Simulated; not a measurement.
Amorphous Zn₃₂O₂₀N₈

The cell was made by melting and quenching with the CHGNet potential and then relaxed with DFT. O and N atoms were pushed apart under 1.9 Å during the dynamics, to hinder bonds among them. The hot cell started wider than the set density and was brought back towards it in steps. It is the lowest in DFT energy of 8 quenches. It is a model cell: composition and starting density were chosen by hand, and all elements were melted together. No dispersion term was used. It was annealed in between by ab initio MD, 81 steps of 2.0 fs from 1210 K.

These are PBE, scalar-relativistic without spin-orbit coupling (plane waves to 420 eV, PAW) values and carry that method's errors. Geometry, pressure, stress and energy are those of the PBE run. Its sampling: a 2×2×2 Γ-centred mesh; Fermi-Dirac width 0.02 eV; no spin polarisation. The levels at the Fermi energy are partly filled. A closed spacing in one fast-quenched cell at PBE doesn't show the material to be a metal.

| Property | Value |
|---|---|
| Number of atoms in the cell | 60 |
| Density (held, not predicted) | 5.34 g/cm³ |
| Volume per atom | 13.07 Å^3 |
| Pressure on a 2×2×2 Γ-centred mesh | 1.81 GPa |
| Largest force and stress component on that mesh (the relaxation ran on the zone centre alone) | 0.55 eV/Å and 2.0 GPa |
| Gap on a 2×2×2 Γ-centred mesh (PBE) | none (the bands overlap by 0.13 eV) |

Neighbours within Zn-Zn 2.68 Å, Zn-O 2.42 Å, Zn-N 2.48 Å, O-O 1.58 Å, O-N 1.64 Å, N-N 1.70 Å count as bonded. Two cations that share two anions don't count as bonded, nor two that share one unless they lie closer than Zn-Zn 2.61 Å.

The mean coordination of Zn by anions is 3.53 (15 with 3, 17 with 4) and the mean coordination of O is 4.00 (20 with 4). The mean coordination of N comes out as 4.38 (5 with 4, 3 with 5, counting one N-N bond that the cell holds), the mean Zn-O bond comes out as 2.016 Å (spread 0.073 Å, 80 counted) and the mean Zn-N bond is 2.005 Å (spread 0.103 Å, 33 counted).

Its density started from a set value of 5.34 g/cm³. Cooling (nominally 400 K/ps over its main leg) ran many orders faster than in experiment, which tends to leave more defects and strain. A cell of this size samples the disorder only roughly. The volume was held where the preparation left it and the shape relaxed, at a PBE pressure of 1.8 GPa. Stress components on the final sampling reach 2.0 GPa. On a 2×2×2 Γ-centred mesh force components of up to 0.55 eV/Å stay, since the relaxation ran on the zone centre alone.
